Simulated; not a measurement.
Output of an unnamed-code run (abridged):

```
WARN basis.ecutwfc = 420 eV, the default
WARN dft: RAYON_NUM_THREADS=1 ignored (pool sized by the plan → 1); use --threads N
Pseudopotentials: kind: paw
Pseudopotential: Na, paw, valence charge 9
Pseudopotential: Sr, paw, valence charge 10
Pseudopotential: Mg, paw, valence charge 10
Crystal: 8 atoms, lattice volume = 221.578 Å³
Basis set: ecut = 420 eV, 4375 PW (Γ), exchange–correlation on 80×96×96 points (8 copies of the dense FFT grid, shifted against one another)
Bands: 48, of which v1, the nominal top of the filled ones, is band 40 counted from 1 (39 counted from 0)
Symmetry: 4 space group operations
Space group: Amm2 (ITA 38), of the structure as read, at distance tolerance 6.1e-5 Å
k-points: 12 of 36 (time reversal used)
PAW frozen core: Na, regenerated for the run's functional, and the local potential with it
PAW frozen core: Sr, regenerated for the run's functional, and the local potential with it
PAW frozen core: Mg, regenerated for the run's functional, and the local potential with it
Initial density: superposition of atomic densities (chi_scale 0.1, normalization cell, long waves kept (reshape's long-wave potential 0.00 eV rms))
Initial wavefunctions: pseudopotential atomic-orbital guess
Eigensolver: davidson
Functional: x = pbesol(κ = 0.804, μ = 0.12345679012345678), c = pbesol(β = 0.046)
SCF iter   1: F=—  HF=-16440.700721 eV  |F-HF|=—  |Δ(HF+E_count)|=         —  Δρ=2.04e-2  dr2=3.94e0  ethr=3.10e-3  ⟨swp⟩=10.5  Hψ=2826  notcnv=0
all-band conjugate gradients solve this SCF's bands
preconditioner: auto → Kerker (q_TF=auto, 2.297 Å⁻¹)
SCF iter   2: F=—  HF=-16440.102886 eV  |F-HF|=—  |Δ(HF+E_count)|=   5.98e-1  Δρ=1.33e-2  dr2=1.81e0  ethr=3.10e-3  ⟨swp⟩=2.9  Hψ=768  notcnv=0  defer=29
SCF iter   3: F=—  HF=-16439.624731 eV  |F-HF|=—  |Δ(HF+E_count)|=   4.78e-1  Δρ=2.41e-3  dr2=2.40e-2  ethr=2.29e-3  ⟨swp⟩=3.6  Hψ=775  notcnv=0  defer=29
SCF iter   4: F=—  HF=-16439.619112 eV  |F-HF|=—  |Δ(HF+E_count)|=   5.62e-3  Δρ=1.10e-3  dr2=4.97e-3  ethr=3.04e-5  ⟨swp⟩=2.2  Hψ=982  notcnv=0  defer=30
SCF iter   5: F=—  HF=-16439.617808 eV  |F-HF|=—  |Δ(HF+E_count)|=   1.30e-3  Δρ=3.56e-4  dr2=4.99e-4  ethr=6.29e-6  ⟨swp⟩=2.1  Hψ=951  notcnv=0  defer=30
SCF iter   6: F=—  HF=-16439.617629 eV  |F-HF|=—  |Δ(HF+E_count)|=   1.78e-4  Δρ=1.37e-4  dr2=5.42e-5  ethr=6.31e-7  ⟨swp⟩=2.0  Hψ=951  notcnv=0  defer=30
SCF iter   7: F=—  HF=-16439.617478 eV  |F-HF|=—  |Δ(HF+E_count)|=   1.51e-4  Δρ=3.83e-5  dr2=8.20e-6  ethr=6.85e-8  ⟨swp⟩=2.0  Hψ=953  notcnv=0  defer=30
SCF iter   8: F=—  HF=-16439.617476 eV  |F-HF|=—  |Δ(HF+E_count)|=   2.48e-6  Δρ=1.22e-5  dr2=7.68e-7  ethr=1.04e-8  ⟨swp⟩=2.0  Hψ=712  notcnv=0  defer=30
SCF iter   9: F=-16439.617476 eV  HF=-16439.617476 eV  |F-HF|=2.09e-8  |Δ(HF+E_count)|=   2.27e-7  Δρ=3.32e-6  dr2=4.19e-8  ethr=1.27e-10  ⟨swp⟩=14.7  Hψ=2975  notcnv=0
SCF 1 converged in 9 iterations: F = -16439.617476 eV  dr2 = 4.19e-8
SCF converged after 9 iterations
Free energy (F): -16439.617476 eV
Harris-Foulkes:  -16439.617476 eV  (|F-HF|=2.09e-8)
Internal energy: -16439.611012 eV  (E = F + TS)
E sigma→0 (E₀):  -16439.614244 eV
Entropy (-TS):   -0.006464 eV (-0.808 meV/atom)
Fermi energy:    4.922187 eV
--- Per-component energies (eV) ---
  E_band       = -2521.064605
  E_kinetic    = 758.167267
  E_local      = -12840.213014  (includes V_loc(G=0)·N_el)
  E_nonlocal   = 1691.359218
  E_hartree    = 4335.140241
  E_xc         = -360.541819
  E_vxc        = -397.311705  (∫ρ·V_xc dr)
  E_paw        = -4666.890212  (= ΣΔE_a)
  E_vpaw       = -403.339573  (= ΣTr[D̂ρ^β])
  E_aug_tail   = -0.000860  (compensation charges beyond the density's cutoff)
  E_ewald      = -5357.174047
  E_core_change = 0.542216  (= ΣΔE_core)
  E_smearing   = -0.006464  (= −TS)
  E_closure    = -0.000000  (closes the sum)
  Σ components = -16439.617476   (vs F -16439.617476, Δ=0.00e0)
--- Forces (eV/Å), atoms counted from 1 ---
  atom   1  Na     0.00000000     0.00000000     0.04872355
  atom   2  Sr     0.00000000     0.00000000     0.00992144
  atom   3  Mg     0.00000000    -0.01666538    -0.03566496
  atom   4  Mg     0.00000000     0.01666538    -0.03566496
  atom   5  Mg     0.00000000     0.00000000    -0.02104388
  atom   6  Mg     0.00000000    -0.02024644     0.05013325
  atom   7  Mg     0.00000000     0.02024644     0.05013325
  atom   8  Mg     0.00000000     0.00000000    -0.06654484
  max |Σ_I F_I| component: 7.15e-6 eV/Å
--- Stress (GPa, compression-positive) ---
       -0.377295       0.000000       0.000000
        0.000000      -1.019097       0.000000
        0.000000       0.000000      -0.842023
  P = ⅓ Tr σ = -0.7461 GPa (-7.461 kbar)
  The stress holds the Pulay correction. Without it, at fixed plane waves, as pw.x and ABINIT print it: P = -0.7506 GPa
--- Band table (eV; the first three rows and the last of 12) ---
  k-point 0: bands = ["-71.1646", "-70.8623", "-70.8619", "-70.8465", "-70.8434", "-70.8431", "-47.1842", "-38.1108", "-38.1042", "-38.0994", "-37.8200", "-37.8149", "-37.8029", "-37.7997", "-37.7992", "-37.7973", "-37.7941", "-37.7940", "-37.7927", [...]
  k-point 1: bands = ["-71.1646", "-70.8623", "-70.8620", "-70.8465", "-70.8434", "-70.8432", "-47.1842", "-38.1108", "-38.1042", "-38.0994", "-37.8190", "-37.8157", "-37.8024", "-37.8004", "-37.7991", "-37.7975", "-37.7941", "-37.7927", "-37.7917", [...]
  k-point 2: bands = ["-71.1646", "-70.8623", "-70.8619", "-70.8465", "-70.8435", "-70.8431", "-47.1842", "-38.1108", "-38.1042", "-38.0994", "-37.8200", "-37.8149", "-37.8030", "-37.7997", "-37.7992", "-37.7973", "-37.7936", "-37.7934", "-37.7919", [...]
  k-point 11: bands = ["-71.1646", "-70.8622", "-70.8620", "-70.8465", "-70.8434", "-70.8432", "-47.1842", "-38.1108", "-38.1042", "-38.0994", "-37.8190", "-37.8158", "-37.8031", "-37.8001", "-37.7995", "-37.7985", "-37.7922", "-37.7916", [...]
```

The structure:

```xyz
8
Lattice="5.4069 0.0000 0.0000 0.0000 3.4242 5.9839 0.0000 -3.4242 5.9839" Properties=species:S:1:pos:R:3 pbc="T T T"
Na     0.0000     0.0000    10.0483
Sr     2.7035     0.0000     7.9724
Mg     0.0000    -1.7826     6.9359
Mg     0.0000     1.7826     6.9359
Mg     0.0000     0.0000     3.9787
Mg     2.7035    -1.7135     5.0228
Mg     2.7035     1.7135     5.0228
Mg     2.7035     0.0000     1.9550
```

**Question.** What input produced this log?

**Answer.** Other spellings and defaults could give the same log, and not every line can be read from it. The input that was run (DFT, PBEsol, plane waves, PAW files made with PBE):

Unnamed-code input:
```yaml
crystal:
  lattice:
    - [5.40692000, 0.00000000, 0.00000000]
    - [0.00000000, 3.42421000, 5.98393500]
    - [0.00000000, -3.42421000, 5.98393500]
  atoms:
    - { symbol: Na, position_ang: [0.00000000, -0.00000000, 10.04834333] }
    - { symbol: Sr, position_ang: [2.70346000, 0.00000000, 7.97239660] }
    - { symbol: Mg, position_ang: [0.00000000, -1.78264373, 6.93585938] }
    - { symbol: Mg, position_ang: [0.00000000, 1.78264373, 6.93585938] }
    - { symbol: Mg, position_ang: [0.00000000, 0.00000000, 3.97871838] }
    - { symbol: Mg, position_ang: [2.70346000, -1.71347468, 5.02279536] }
    - { symbol: Mg, position_ang: [2.70346000, 1.71347468, 5.02279536] }
    - { symbol: Mg, position_ang: [2.70346000, 0.00000000, 1.95495156] }
kpoints:
  mp_grid: { grid: [4, 3, 3] }
hamiltonian:
  xc: pbesol
  pseudopotentials: { paw: { folder: ./paw }, kind: paw }
scf:
  occupations: { method: gaussian, width: 0.05 eV }
output:
  forces: true
  eigenvalues: true
  stress: true
```

The starting cell comes from a database of computed structures (which also holds hypothetical and non-ambient phases and stackings), without a prior relaxation at this level. The unnamed code's pressure includes its estimate of the finite-basis (Pulay) stress.

The unnamed code is a quantum-chemistry and plane-wave program.
